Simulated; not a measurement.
Base system: ZnO in the wurtzite structure (space group P6_3mc, No. 186).

Space group P6₃mc (No. 186); a = b = 3.280 Å, c = 5.294 Å, α = β = 90.00°, γ = 120.00°

```
atom  site  symmetry       x       y       z
----  ----  --------  ------  ------  ------
Zn      2b       3m.  0.6667  0.3333  0.0021
O       2b       3m.  0.3333  0.6667  0.1231
```

Computed with PBE (PAW; 420 eV plane waves; no spin-orbit coupling), earlier PAW set.

For the base:

```
Property                             Result
---------------------  --------------------
Valence-band top at Γ  0.00, 0.00, -0.08 eV
Pressure                           0.01 GPa
Electron mass                0.14 mₑ (at Γ)
Band gap                            0.74 eV
```

It is then changed as follows: the cell is scaled by 1.0015 in all directions, atoms relaxed at fixed cell.

**Question.** How does this affect the valence-band top at Γ?

**Answer.** The valence-band top at Γ (three highest levels, from the VBM) remains 0.00, 0.00, -0.08 eV.

**Question.** Estimate the effect on the pressure.

**Answer.** The pressure (mean of the normal stresses, compression positive) shrinks by 0.58 GPa to -0.57 GPa.

**Question.** How does this affect the band gap?

**Answer.** The band gap hardly moves (0.73 eV, against 0.74 eV for the base).

The cells carry an imposed strain or load. Masses are band curvatures over ±0.01 Å⁻¹ around the edge. One number stands for values within 4 % of each other. Stability against distortions was not tested.
